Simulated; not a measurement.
**AgInTe2: energy against strain**

AgInTe2 (chalcopyrite, I-42d, 35.056 Å³/atom and stress up to 0.01 GPa in the relaxed cell, c along z) under a strain ε along a (axis x), the other axes held. PBE in a plane-wave DFT program (PAW, default set), 420 eV, 7×7×7 Γ-centred mesh, Fermi-Dirac smearing 0.05 eV; ions are relaxed, or left where forces stay under 0.02 eV/Å, within the symmetry of each cell. Against the start cell, which lies near the measured one, the relaxed cell differs by 6.2 % in volume and 2.9 % in c; the values below rest on it.

Here s stands for strain and y for E less E0.

```csv
strain (%),E less E0 (meV/atom)
-2.25,?
-1.50,1.20
-0.75,0.30
0.00,0.00
0.75,0.29
1.50,1.15
```

Fit y against s with a parabola, and predict the withheld value at s = -2.25.

Least squares gives y = 0.001 - 0.0147·s + 0.5219·s². Residuals (row less fit): 0.003, -0.006, -0.001, 0.006, -0.003; standard error 0.007 (degrees of freedom: 2). Twice the quadratic coefficient over the volume, 2 × 0.5219 meV × 10⁴ × 0.1602 / 35.056 Å³, is the elastic constant C11 = 47.7 ± 0.3 GPa (± standard error of the fit, which holds the terms cut off). At the withheld row, y = 0.001 - 0.0147 × (-2.25) + 0.5219 × (-2.25)² = 2.676 meV/atom. The calculation gives 2.72 meV/atom, 0.044 meV/atom above the prediction (1.6 % of the range of y with this row counted). The row lies outside the fitted rows, so this is an extrapolation. From the scatter of the fitted rows alone, a prediction at this place has a standard error of 0.016 meV/atom, so the miss is 2.8 times that.

A polynomial of degree 3 through the 7 other runs of the series gives 2.72 there, so most of the miss is curvature that the fit leaves out. This level leaves no gap over 0.05 eV at strain 0.75, 1.50 %. The start is a measured cell from the literature; how it stands against other phases or cation orders wasn't checked. Spin-orbit coupling is left out, which can shift these values for the heavy elements here. Rows are the converged runs of the series near zero and its end in compression; series whose fitted rows scatter by over a few per cent of the range, as at a crossing or softening among them, aren't shown in this form, nor equations of state whose B0' disagrees with the runs' pressures. Most that stay on the fit to the last digits aren't either.
